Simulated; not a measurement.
## A computed series for K: response to strain

Take K in the bcc (W type) structure (space group Im-3m, No. 229; relaxed with 0.1 eV smearing) as the base.

```xyz
1
Lattice="-2.6073 2.6073 2.6073 2.6073 -2.6073 2.6073 2.6073 2.6073 -2.6073" Properties=species:S:1:pos:R:3 pbc="T T T"
K      0.0000     0.0000     0.0000
```

Cartesian axes are those of the cell as printed.

Strains are applied to the cell and any free atomic positions relax.

Level of theory: DFT with PBEsol, PAW potentials and a 420 eV plane-wave cutoff, no spin-orbit coupling.

Notes on the quantities. energy relative to the base: free energy F; pressure: mean of the normal stresses, compression positive.

```json
[
 {"variant": "base", "energy relative to the base": "0 meV/atom", "pressure": "0.0 GPa", "volume per atom": "70.90 Å³"},
 {"variant": "uniaxial strain ε_zz = −3.00 %", "energy relative to the base": "+1.0 meV/atom", "pressure": "0.1 GPa", "volume per atom": "68.77 Å³"},
 {"variant": "uniaxial strain ε_zz = −2.50 %", "energy relative to the base": "+0.7 meV/atom", "pressure": "0.1 GPa", "volume per atom": "69.13 Å³"},
 {"variant": "uniaxial strain ε_zz = −1.00 %", "energy relative to the base": "+0.1 meV/atom", "pressure": "0.0 GPa", "volume per atom": "70.19 Å³"},
 {"variant": "uniaxial strain ε_zz = −0.50 %", "energy relative to the base": "0.0 meV/atom", "pressure": "0.0 GPa", "volume per atom": "70.54 Å³"},
 {"variant": "uniaxial strain ε_zz = +0.50 %", "energy relative to the base": "0.0 meV/atom", "pressure": "0.0 GPa", "volume per atom": "71.25 Å³"},
 {"variant": "uniaxial strain ε_zz = +1.00 %", "energy relative to the base": "0.0 meV/atom", "pressure": "0.0 GPa", "volume per atom": "71.61 Å³"},
 {"variant": "uniaxial strain ε_zz = +1.50 %", "energy relative to the base": "+0.1 meV/atom", "pressure": "0.0 GPa", "volume per atom": "71.96 Å³"},
 {"variant": "uniaxial strain ε_zz = +2.00 %", "energy relative to the base": "+0.3 meV/atom", "pressure": "-0.1 GPa", "volume per atom": "72.32 Å³"},
 {"variant": "uniaxial strain ε_zz = +3.00 %", "energy relative to the base": "…", "pressure": "-0.1 GPa", "volume per atom": "73.03 Å³"}
]
```

Problem. What belongs in the blanks?

Solution. 
- uniaxial strain ε_zz = +3.00 %, energy relative to the base: +0.6 meV/atom

Whether these cells are dynamically stable was not tested.
